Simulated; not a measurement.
## Ag interstitial (silicon host)

The numbers are results of PBE, PAW (plane waves to 420 eV), not measurements. A supercell of 216 sites (3×3×3 repeats of a cell of 8 atoms) was used; the energies come from a 2×2×2 shifted sampling of its zone. Site at the start: void with 6Si nearest. Energies of charged states are corrected for periodic images (point charge plus alignment at distant sites). Dielectric constants: PBE linear response of the host. Host gap at this level: 0.61 eV. Finite-size and sampling errors can reach tenths of an eV here. Levels are measured in PBE's own, too narrow, gap. Spin–orbit coupling is left out. Each state is the lowest found from its start.

Formation energies E_f are given with the Fermi level at the valence-band maximum. Chemical conditions: host crystal and elements as references (Δμ(Ag) = 0.00 eV; Ag taken from its element, since no compound that bounds it was computed at this level; only phases computed here count, gases as isolated molecules at 0 K). Reference phases: Ag: fcc Ag.

The name describes the start; the neighbours show where the atoms ended.

Charges with a result: +1, 0. Others weren't obtained, and one of them could lie lower, also by skipping a charge.

```tsv
charge	moment (μB)	point group	largest move off a lattice site (Å)	neighbours of the last Ag atom of the defect at the end (Å)	image correction with alignment (eV)	E_f, host crystal and elements as references (eV)
+1	not spin-polarised	Td	0.14	Si 2.51, Si 2.51, Si 2.51, Si 2.52	0.18	1.95
0†	quenched	–	0.14	Si 2.51, Si 2.51, Si 2.51, Si 2.51	0.00	2.55
```

† Not settled in this cell, so no level is given: charge 0: a level filled in part, carriers not clearly localised, level within 0.1 eV of a band edge or past it.

Point groups are those of the whole cell at tolerances of 0.03 and 0.1 Å ("near" where only the looser one holds); none is given for unsettled states.

Starting moments that weren't kept: charge 0 began with 1 μB and ended with 0.0.
